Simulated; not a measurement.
**Foreign atoms on the Al site of Al (fcc): r2SCAN energies against size misfit**

Each row is the r2SCAN formation energy in eV of one foreign atom X on an Al site (X_Al), against the perfect crystal and the reservoirs in brackets. Δr is the covalent radius of X less that of Al (Cordero and co-workers, 2008), a crude measure of size in ionic or metallic hosts. An elastic picture makes the cost grow as Δr²; charge, bonding and the reservoirs' own cohesion aren't in it, and the scatter shows how much they weigh.

All numbers come from an electronic-structure code, plane waves with PAW, its PAW set soft_1, cutoff 500 eV. The structures are at rest with PBE, within the held lattices; other levels are single points on them. Neutral cells; Fermi-Dirac smearing of at most 0.10 eV in the solids, energies taken to zero width. The lattices are those relaxed with PBE, so at other levels the solids can be strained. A dispersion term (D3(BJ), or D4 for r2SCAN) was computed beside these levels and is taken off wherever the name lacks it. Space groups of crystals are read within 0.01 Å. No zero-point or thermal terms. Spin-orbit coupling is left out. No search over spin orders was made beyond those shown. Values are for these cell sizes. Mesh and cell size may move defect energies by 0.1 eV or more.
- A cell is symmetric and got no random move, so less symmetric positions weren't tried (all rows).
- A relaxation starts from a structure prepared with the learned potential CHGNet (all rows).
- A relaxation runs on a coarser mesh than the energies (all rows).

| system | Δr (Å) | Δr² (Å²) | r2SCAN |
|---|---|---|---|
| 1. In_Al (64 sites; In (I4/mmm)) | 0.21 | 0.044 | ? |
| 2. Ta_Al (64 sites; Ta (bcc)) | 0.49 | 0.240 | -0.73 |
| 3. Hf_Al (64 sites; Hf (hcp)) | 0.54 | 0.292 | -1.05 |
| 4. Si_Al (64 sites; Si (diamond)) | -0.10 | 0.010 | 0.70 |
| 5. Os_Al (64 sites; Os (hcp)) | 0.23 | 0.053 | -0.97 |
| 6. Ni_Al (64 sites; Ni (fcc)) | 0.03 | 0.001 | -0.54 |
| 7. Zn_Al (64 sites; Zn (hcp)) | 0.01 | 0.000 | 0.15 |
| 8. Ti_Al (64 sites; Ti (hcp)) | 0.39 | 0.152 | -1.15 |

Problem. Use a least-squares line through the complete rows, the r2SCAN energy on Δr², to estimate the missing value.

Solution. With x = Δr² and y = the r2SCAN energy, the seven complete rows give Σx = 0.748, Σy = -3.59, Σx² = 0.168878, Σxy = -0.70155. The slope is b = (nΣxy − ΣxΣy)/(nΣx² − (Σx)²) = -3.574 and the intercept a = (Σy − bΣx)/n = -0.131 eV. The fitted rows themselves scatter about the line by 0.50 eV (root mean square; median size 0.41), most for row 4 (0.87). For row 1, x = 0.044 gives y = -0.131 + (-3.574) × (0.044) = -0.29 eV. The run itself gives 0.70 eV, so the line misses by 0.99 eV. The slope is negative, whereas an elastic cost would make it positive, so something other than elastic strain dominates these energies.
